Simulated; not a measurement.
Input of the mobility step, r2SCAN, finite-displacement electron-phonon coupling, linearised Boltzmann equation, C (Fd-3m). Condition of this run: hydrostatic pressure -10 GPa (the target of the relaxation).

Input:
```
crystal:
  lattice:
    - [0.0, 1.7939392683, 1.7939392683]
    - [1.7939392683, 0.0, 1.7939392683]
    - [1.7939392683, 1.7939392683, 0.0]
  atoms:
    - { symbol: C, position: [0.0, 0.0, 0.0] }
    - { symbol: C, position: [0.25, 0.25, 0.25] }
kpoints:
  mp_grid: { grid: [8, 8, 8] }
hamiltonian:
  xc: r2scan
  pseudopotentials: { kind: paw }
scf:
  occupations: { method: fixed }
phonons:
  supercell: [4, 4, 4]
  carrier_mobility: { temperatures: [150, 200, 250, 300, 350, 400, 500, 600] }
```

An excerpt of its output:

```
--- Carrier mobility (electrons): potentials and phonons of a 4×4×4 supercell ---
  scattering by the run's harmonic phonons alone; scattering by impurities, by other carriers and their screening is left out, and so is spin–orbit coupling
  band edge at 17.2775 eV
  valley at (0.0000 0.3636 0.3636), 6 points alike, 0.00 meV above the edge
  a displaced site's charge and quadrupole, each over the dielectric constant: up to 0.000 e and 0.245 e·Å; the charges' sum missed by 0.136 e
  the run chose the mesh 132×132×132 (1.6 steps from a valley's bottom to the thermal energy of 150 K, as the couplings on a denser one leave too little of the memory); type phonons.carrier_mobility.mesh for another
  mobility, cm²/(V·s), of a tensor a third of its trace; what the velocities' spread within the cells of the mesh adds; mean energy transported, in kT; Lorenz number, in (k/e)²:
           mesh  steps/k_T     T (K)         cm⁻³     solution         MRTA        SERTA  in cells    energy    Lorenz
    132×132×132       1.56    150.00          few     5.7352e3     5.7123e3     5.5245e3    6.86 %     1.966     1.906
    132×132×132       1.81    200.00          few     3.5830e3     3.5700e3     3.4526e3    5.17 %     1.959     1.827
    132×132×132       2.02    250.00          few     2.4207e3     2.4120e3     2.3360e3    4.13 %     1.939     1.687
    132×132×132       2.21    300.00          few     1.6917e3     1.6855e3     1.6363e3    3.42 %     1.909     1.522
    132×132×132       2.39    350.00          few     1.2076e3     1.2029e3     1.1714e3    2.92 %     1.871     1.368
    132×132×132       2.55    400.00          few     8.7967e2     8.7620e2     8.5593e2    2.56 %     1.829     1.243
    132×132×132       2.86    500.00          few     4.9919e2     4.9725e2     4.8839e2    2.08 %     1.748     1.096
    132×132×132       3.13    600.00          few     3.0920e2     3.0810e2     3.0382e2    1.79 %     1.684     1.058
       66×66×66       0.78    150.00          few     6.1087e3     6.0789e3     6.0154e3   27.23 %     1.889     1.899
       66×66×66       0.90    200.00          few     3.7260e3     3.7101e3     3.6616e3   20.87 %     1.909     1.836
       66×66×66       1.01    250.00          few     2.4813e3     2.4712e3     2.4356e3   16.72 %     1.907     1.697
       66×66×66       1.11    300.00          few     1.7182e3     1.7112e3     1.6862e3   13.82 %     1.889     1.530
       66×66×66       1.19    350.00          few     1.2192e3     1.2142e3     1.1972e3   11.76 %     1.859     1.373
       66×66×66       1.28    400.00          few     8.8496e2     8.8131e2     8.6995e2   10.26 %     1.822     1.245
       66×66×66       1.43    500.00          few     5.0034e2     4.9835e2     4.9319e2    8.31 %     1.745     1.096
       66×66×66       1.56    600.00          few     3.0941e2     3.0829e2     3.0577e2    7.09 %     1.683     1.058
  SERTA leaves out what is scattered into a state
  not converged in the mesh: from the mesh of half the divisions the mobility moves by up to 6.51 %; 6.9 % of it stand in the velocities' spread within the cells; MRTA moves by up to 6.42 %
  the changes of the potential over all sites missed a rigid shift's by 0.00 % (the site terms' by 0.25 %, the kinetic term's by 0.07 %)
  the long waves of the potentials, up to 0.758 1/Å, are read off 3 elongated supercells
  the phonons are corrected at the wavevectors of the elongated supercells: the repeat alone misses a frequency there by up to 3.03 %, and what leaves one of them out by up to 1.67 %
```

Scattering by harmonic phonons alone: no impurities, screening or carrier-carrier scattering, bands fixed at 0 K. From a coarser fine mesh the values given move by up to 7 %. The mesh was bound by memory.
